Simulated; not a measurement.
The parent structure is MoS2 in the 3R-MoS2 type structure (space group R3m, No. 160; layered, stacked along the Cartesian z axis).

```
MoS2
1.0
    1.55787     0.89944     5.78587
   -1.55787     0.89944     5.78587
    0.00000    -1.79888     5.78587
Mo S
1 2
Direct
  0.00004   0.00004   0.00004
  0.75646   0.75646   0.75646
  0.57680   0.57680   0.57680
```

Cartesian axes are those of the cell as printed.

Method: DFT with PBEsol-D3(BJ), PAW potentials and a 420 eV plane-wave cutoff, scalar-relativistic without spin-orbit coupling, earlier PAW set.

Before the change:

The smallest direct gap is 1.87 eV.

It is then changed as follows: compressive biaxial strain of 3.27 % in the plane normal to [001], as in epitaxy on a mismatched substrate; the out-of-plane cell vector and the atoms relax.

Problem. Estimate the effect on the smallest direct gap and in-plane stress.

Solution. The smallest direct gap stays nearly the same (1.87 eV → 1.88 eV, a difference too small to resolve with the k-points sampled), but it moves to a different k-point, on the line from Γ to S_0, so this doesn't show how the gap at a fixed k-point responds; the mean in-plane stress (compression positive) amounts to +11.2 GPa.

Stability against distortions was not tested.
